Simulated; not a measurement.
Worked example: self-consistent single point of SnBi3 (I4/mmm, 4 atoms in the cell) in the unnamed code.

Method: LDA (PW92), PAW files made with PBE (plane waves; the unnamed code).

```
CELL_PARAMETERS angstrom
     -2.35058     2.35058     5.66404
      2.35058    -2.35058     5.66404
      2.35058     2.35058    -5.66404
ATOMIC_POSITIONS crystal
  Sn 0.00000 0.00000 0.00000
  Bi 0.50000 0.50000 0.00000
  Bi 0.25000 0.75000 0.50000
  Bi 0.75000 0.25000 0.50000
```

Reference input (self-consistent single point, DFT, PBEsol, plane waves, PAW files made with PBE): kpoints.mp_grid.grid = 6 6 6; hamiltonian.xc = pbesol; hamiltonian.pseudopotentials = {kind: paw} (the program's default PAW files); scf.occupations.method = fermi_dirac; scf.occupations.width = 0.0073 Ry. This run's input differs from it in these lines:

Unnamed-code input:
```diff
@@ -14,3 +14,3 @@
 hamiltonian:
-  xc: pbesol
+  xc: lda
   pseudopotentials: { paw: { folder: ./paw }, kind: paw }
```

Output, abridged:

```
SCF iter   1: F=—  HF=-42142.619229 eV  |F-HF|=—  |Δ(HF+E_count)|=         —  Δρ=9.42e-3  dr2=2.28e-1  ethr=3.10e-3  ⟨swp⟩=7.5  Hψ=4609  notcnv=0
all-band conjugate gradients solve this SCF's bands
preconditioner: auto → Kerker (q_TF=auto, 2.407 Å⁻¹)
SCF iter   2: F=—  HF=-42142.564052 eV  |F-HF|=—  |Δ(HF+E_count)|=   5.52e-2  Δρ=5.73e-3  dr2=8.84e-2  ethr=3.86e-4  ⟨swp⟩=1.1  Hψ=1325  notcnv=0
   [... lines left out ...]
SCF iter   5: F=—  HF=-42142.535746 eV  |F-HF|=—  |Δ(HF+E_count)|=   3.08e-5  Δρ=1.06e-4  dr2=1.78e-5  ethr=2.19e-7  ⟨swp⟩=2.0  Hψ=1970  notcnv=0
SCF iter   6: F=—  HF=-42142.535722 eV  |F-HF|=—  |Δ(HF+E_count)|=   2.35e-5  Δρ=2.70e-5  dr2=1.54e-6  ethr=3.01e-8  ⟨swp⟩=2.0  Hψ=1967  notcnv=0
SCF iter   7: F=—  HF=-42142.535722 eV  |F-HF|=—  |Δ(HF+E_count)|=   3.98e-7  Δρ=9.43e-6  dr2=2.29e-7  ethr=2.61e-9  ⟨swp⟩=2.0  Hψ=1519  notcnv=0
SCF iter   8: F=-42142.535722 eV  HF=-42142.535722 eV  |F-HF|=6.00e-9  |Δ(HF+E_count)|=   6.91e-8  Δρ=2.72e-6  dr2=1.05e-8  ethr=1.69e-10  ⟨swp⟩=7.0  Hψ=4178  notcnv=0
SCF 1 converged in 8 iterations: F = -42142.535722 eV  dr2 = 1.05e-8
Free energy (F): -42142.535722 eV
Internal energy: -42142.445864 eV  (E = F + TS)
E sigma→0 (E₀):  -42142.490793 eV
Entropy (-TS):   -0.089858 eV (-22.465 meV/atom)
Fermi energy:    10.684124 eV
--- Forces (eV/Å), atoms counted from 1 ---
  atom   1  Sn     0.00000000     0.00000000     0.00000000
   [... zero for the other atoms too ...]
--- Stress (GPa, compression-positive) ---
       -3.686186      -0.000000       0.000000
       -0.000000      -3.686186       0.000000
        0.000000       0.000000      -3.769738
  P = ⅓ Tr σ = -3.7140 GPa (-37.140 kbar)
  The stress holds the Pulay correction. Without it, at fixed plane waves, as pw.x and ABINIT print it: P = -3.7261 GPa
```

The run converged in 8 iterations. Against the reference run the pressure goes from -2.49 to -3.71 GPa.

The starting cell comes from a database of computed structures (which also holds hypothetical and non-ambient phases and stackings), without a prior relaxation at this level. With a pressure of about -4 GPa the cell is away from its equilibrium volume at this level. The unnamed code's pressure includes its estimate of the finite-basis (Pulay) stress.
